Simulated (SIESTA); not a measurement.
Input and output of a self-consistent single point for ZnS (P6_3mc, 4 atoms in the cell) (SIESTA).

Level of theory: SIESTA 5.4.2 with LDA PW92, numerical atomic orbitals DZP, PseudoDojo LDA standard norm-conserving potentials (rewritten from UPF to PSML).

```
ZnS
1.0
    3.76203     0.00000     0.00000
   -1.88102     3.25802     0.00000
    0.00000     0.00000     6.16624
Zn S
2 2
Direct
  0.33333   0.66667   0.00014
  0.66667   0.33333   0.50014
  0.33333   0.66667   0.37486
  0.66667   0.33333   0.87486
```

Reference input (self-consistent single point, DFT, GGA PBE, numerical atomic orbitals DZP, PseudoDojo PBE standard norm-conserving potentials (rewritten from UPF to PSML)): XC.functional = GGA; XC.authors = PBE; potentials = PseudoDojo PBE standard; PAO.BasisSize = DZP; PAO.EnergyShift = 0.01 Ry; MeshCutoff = 300 Ry; kgrid.MonkhorstPack = 5 5 3; OccupationFunction = FD; ElectronicTemperature = 0.05 eV; MaxSCFIterations = 150; SCF.Mixer.Method = Broyden; SCF.Mixer.Weight = 0.1. This run's input differs from it in these lines:

```diff
@@ -1,2 +1,2 @@
-# files in the folder: Zn.psml S.psml (PseudoDojo PBE standard)
+# files in the folder: Zn.psml S.psml (PseudoDojo LDA standard)
 SystemName  ZnS
@@ -24,4 +24,4 @@
 
-XC.functional                GGA
-XC.authors                   PBE
+XC.functional                LDA
+XC.authors                   PW92
 PAO.BasisSize                DZP
```

The program printed (abridged):

```
        iscf     Eharris(eV)        E_KS(eV)     FreeEng(eV)     dDmax    Ef(eV) dHmax(eV)
   scf:    1   -11851.516990   -11929.580782   -11929.583506  0.814262 -0.044169 35.524662
   scf:    2   -11980.090575   -11957.623807   -11957.623807  0.261732 -1.081306 20.911779
   scf:    3   -11976.047691   -11968.620029   -11968.620029  0.311270 -1.923502  7.079847
   scf:    4   -11969.570078   -11969.115898   -11969.115898  0.043057 -1.866151  5.418892
   scf:    5   -11969.035026   -11969.075672   -11969.075672  0.004612 -1.847823  5.556457
   [... 13 lines left out ...]
   scf:   19   -11969.739568   -11969.739568   -11969.739568  0.000015 -2.019132  0.000593
   scf:   20   -11969.739568   -11969.739568   -11969.739568  0.000013 -2.019182  0.000543
   scf:   21   -11969.739568   -11969.739568   -11969.739568  0.000011 -2.019226  0.000498
   scf:   22   -11969.739568   -11969.739568   -11969.739568  0.000009 -2.019265  0.000456
SCF Convergence by DM+H criterion
max |DM_out - DM_in|         :     0.0000091824
max |H_out - H_in|      (eV) :     0.0004563344
SCF cycle converged after 22 iterations

Using DM_out to compute the final energy and forces

siesta: E_KS(eV) =           -11969.7396

siesta: E_KS - E_eggbox =    -11969.7396

siesta: Atomic forces (eV/Ang):
     1    0.000077   -0.000044   -0.026239
     2   -0.000077    0.000044   -0.026239
     3    0.000030   -0.000017    0.016553
     4   -0.000030    0.000017    0.016553
   Tot   -0.000000   -0.000000   -0.019372
   Max    0.026239
   Res    0.012666    sqrt( Sum f_i^2 / 3N )
   Max    0.026239    constrained

Stress tensor Voigt[x,y,z,yz,xz,xy] (kbar):       26.62       26.62       25.25        0.00       -0.00       -0.00
(Free)E + p*V (eV/cell)   -11970.9738
   [... lines left out ...]
siesta: FreeEng =    -11969.739568
   [... lines left out ...]
siesta:     0.016616   -0.000001    0.000000
siesta:    -0.000001    0.016615    0.000000
siesta:    -0.000000    0.000000    0.015761

siesta: Cell volume =         75.578183 Ang**3

siesta: Pressure (static):
siesta:                Solid            Molecule  Units
siesta:          -0.00017786         -0.00018260  Ry/Bohr**3
siesta:          -0.01633075         -0.01676566  eV/Ang**3
siesta:         -26.16475031        -26.86154995  kBar
```

The run converged in 22 iterations. Against the reference run the pressure goes from 4.39 to -2.62 GPa, the largest force goes from 0.032 to 0.026 eV/Å and the gap on the mesh goes from 2.914 to 2.667 eV.

The starting cell comes from a database of computed structures (which also holds hypothetical and non-ambient phases and stackings), without a prior relaxation at this level. Its lattice was rescaled by a random factor within 2.5 % of one. Values carry the incompleteness of an atom-centred basis.
